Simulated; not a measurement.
Starting geometry of a relaxation of a model of amorphous Si27N36 on rock-salt TiN (001), as a machine-learned potential (CHGNet) left it. It is a model cell: composition and starting density were chosen by hand.

```
CELL_PARAMETERS angstrom
      8.49380     0.00000     0.00000
      0.00000     8.49380     0.00000
      0.00000     0.00000    19.28519
ATOMIC_POSITIONS crystal
  N  0.24773 0.00398 0.02502
  N  0.00486 0.25758 0.02163
  N  0.25224 0.49323 0.02057
  N  0.99089 0.76007 0.01948
  N  0.74420 0.00758 0.01749
  N  0.50160 0.24905 0.01813
  N  0.74912 0.49514 0.01841
  N  0.49744 0.74595 0.02162
  N  0.25016 0.25047 0.12676
  N  0.99574 0.00417 0.12636
  N  0.24464 0.75022 0.12581
  N  0.99668 0.50294 0.12531
  N  0.74908 0.25181 0.12518
  N  0.49712 0.00131 0.12559
  N  0.74557 0.75168 0.12601
  N  0.49879 0.49922 0.12596
  N  0.24593 0.00164 0.23856
  N  0.99386 0.25087 0.23833
  N  0.24408 0.49936 0.23426
  N  0.99318 0.74994 0.23388
  N  0.74425 0.00202 0.23492
  N  0.49685 0.25340 0.23973
  N  0.74387 0.49891 0.23685
  N  0.49532 0.75449 0.23531
  N  0.24163 0.24709 0.34503
  N  0.99810 0.99783 0.33911
  N  0.24291 0.75178 0.33776
  N  0.99235 0.49358 0.34579
  N  0.73941 0.24045 0.36862
  N  0.49015 0.00454 0.34680
  N  0.74122 0.74462 0.34642
  N  0.48695 0.51455 0.34558
  Ti 0.99881 0.02000 0.01826
  Ti 0.25709 0.25006 0.01734
  Ti 0.00122 0.49997 0.02208
  Ti 0.24841 0.74820 0.01979
  Ti 0.49581 0.99493 0.01443
  Ti 0.76556 0.25752 0.00265
  Ti 0.50030 0.49848 0.02134
  Ti 0.73750 0.75097 0.01483
  Ti 0.99670 0.25250 0.12837
  Ti 0.24778 0.00277 0.12777
  Ti 0.99278 0.75485 0.12538
  Ti 0.24837 0.49874 0.12617
  Ti 0.50155 0.24884 0.12555
  Ti 0.74483 0.00473 0.12378
  Ti 0.49775 0.75226 0.12668
  Ti 0.74662 0.49923 0.12553
  Ti 0.99493 0.00269 0.23414
  Ti 0.24711 0.24775 0.23672
  Ti 0.99381 0.49824 0.23458
  Ti 0.24404 0.75376 0.23263
  Ti 0.49409 0.00696 0.23573
  Ti 0.74418 0.24901 0.23588
  Ti 0.49417 0.50002 0.23481
  Ti 0.74492 0.75261 0.23428
  Ti 0.00310 0.23806 0.34674
  Ti 0.23901 0.99454 0.35191
  Ti 0.99826 0.75243 0.33748
  Ti 0.23875 0.50217 0.33697
  Ti 0.48508 0.24726 0.35163
  Ti 0.74214 0.00310 0.34210
  Ti 0.48851 0.76484 0.33735
  Ti 0.73989 0.49064 0.33827
  Si 0.76017 0.77467 0.43654
  Si 0.99577 0.79416 0.92693
  Si 0.19013 0.30188 0.74141
  Si 0.73911 0.31303 0.83188
  Si 0.34380 0.77323 0.88089
  Si 0.40973 0.46779 0.65010
  Si 0.61584 0.00416 0.75243
  Si 0.32544 0.61798 0.75092
  Si 0.69944 0.63254 0.73217
  Si 0.05587 0.16965 0.87764
  Si 0.80306 0.17361 0.45739
  Si 0.92450 0.14390 0.71843
  Si 0.43718 0.53161 0.43367
  Si 0.71246 0.03054 0.60064
  Si 0.67393 0.67110 0.85285
  Si 0.23678 0.78852 0.62227
  Si 0.36635 0.96116 0.50574
  Si 0.42643 0.12028 0.87118
  Si 0.38673 0.41588 0.86777
  Si 0.02067 0.48013 0.43688
  Si 0.56289 0.68903 0.55306
  Si 0.89227 0.80863 0.62172
  Si 0.52187 0.28633 0.53055
  Si 0.38549 0.10570 0.64203
  Si 0.11636 0.74669 0.48656
  Si 0.26023 0.97070 0.75917
  Si 0.01257 0.51046 0.65492
  N  0.38313 0.13603 0.55397
  N  0.93813 0.67489 0.45376
  N  0.10656 0.11880 0.77859
  N  0.00876 0.33331 0.69919
  N  0.73965 0.51098 0.80223
  N  0.47489 0.33950 0.45061
  N  0.43598 0.94290 0.91164
  N  0.97176 0.29052 0.45865
  N  0.75868 0.15406 0.76951
  N  0.17693 0.70700 0.91861
  N  0.51666 0.47712 0.57624
  N  0.47576 0.61110 0.88025
  N  0.25041 0.96094 0.67008
  N  0.21808 0.56682 0.46021
  N  0.80459 0.73246 0.91252
  N  0.58351 0.67327 0.46469
  N  0.89094 0.28429 0.88896
  N  0.22530 0.59547 0.66669
  N  0.57132 0.04187 0.66432
  N  0.20130 0.92082 0.46003
  N  0.26686 0.44957 0.79394
  N  0.71535 0.82232 0.57742
  N  0.50510 0.58835 0.70828
  N  0.86715 0.64683 0.67782
  N  0.39140 0.79772 0.56529
  N  0.88978 0.00998 0.65049
  N  0.78720 0.97156 0.44573
  N  0.54881 0.28739 0.86771
  N  0.66943 0.80902 0.77904
  N  0.70092 0.18610 0.54010
  N  0.02159 0.99149 0.91316
  N  0.27456 0.78580 0.79236
  N  0.43095 0.06334 0.78416
  N  0.25772 0.24137 0.89762
  N  0.06516 0.77110 0.57638
  N  0.33484 0.28800 0.67682
```

Level of theory: PBE, scalar-relativistic without spin-orbit coupling (plane waves to 420 eV, PAW). Sampling: a 2×2×1 Γ-centred mesh; Fermi-Dirac width 0.1 eV; no spin polarisation. The cell may change along c alone.

Bonds are counted up to N-N 1.70 Å, N-Ti 2.64 Å, N-Si 2.18 Å, Ti-Ti 3.12 Å, Ti-Si 2.78 Å, Si-Si 2.60 Å. Two cations that share two anions don't count as bonded, nor two that share one unless they lie closer than Ti-Ti 3.04 Å, Ti-Si 2.71 Å, Si-Si 2.38 Å.

Question: What does the relaxation do?

Answer: The energy falls by 29 meV/atom in 21 steps, and the largest force component goes from 2.45 to 0.024 eV/Å. The run converged. The volume changes by +3.4 %, to 1438.2 Å³ (the energy change holds a step of up to some meV/atom where a fresh plane-wave basis is taken at the new cell). Stress components of up to 8.7 GPa stay. Mean coordination at one set of cut-offs (metal atoms count anions alone where O, N, F or Cl are present; crystal and film together): N 4.32 to 4.28, Ti 5.88 to 5.84, Si 3.93 to 3.85.

Question: Which 12 atoms move most, and how (Å, apart from the cell's own change and a common shift)?

Answer: 
| atom | dx | dy | dz |
|---|---|---|---|
| N29 | -0.03 | 0.10 | -0.61 |
| Ti38 | -0.29 | -0.04 | 0.48 |
| Si91 | -0.20 | -0.33 | -0.34 |
| Si75 | 0.19 | -0.15 | 0.40 |
| N108 | 0.29 | 0.18 | -0.27 |
| N97 | 0.27 | -0.10 | 0.01 |
| N99 | -0.21 | 0.06 | -0.18 |
| N121 | 0.13 | -0.05 | 0.22 |
| N117 | 0.01 | -0.14 | 0.13 |
| Si78 | 0.03 | -0.09 | 0.16 |
| Ti57 | -0.08 | 0.01 | -0.17 |
| Ti35 | -0.12 | -0.09 | 0.08 |
